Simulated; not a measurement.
TlBiS2: response to strain

Consider TlBiS$_{2}$ (space group R-3m, No. 166; a = 4.1572 Å, c = 22.3342 Å (hexagonal axes)). Axes: x lies along a and z along c of the hexagonal cell.

Strains are applied to the cell and any free atomic positions relax.

Level of theory: PBE, PAW, cutoff 420 eV, scalar-relativistic without spin-orbit coupling.

Notes on the quantities. energy relative to the base: free energy F.

| uniaxial strain ε_xx (%) | energy relative to the base (meV/atom) |
|---|---|
| -3 | 6.3 |
| -2.4 | 4.0 |
| -1.8 | 2.2 |
| -1.2 | 1.0 |
| -0.6 | ? |
| 0 | 0.0 |

Q: Fit ΔE = Aε² + Bε³ (ε in %) to the rows shown and predict the withheld row.

A: Least squares on the printed values gives A = 0.665 and B = -0.012 meV/atom (largest residual 0.0 meV/atom); this predicts 0.2 meV/atom, and the run gives 0.2 meV/atom, in agreement.

No phonon test of stability was made.
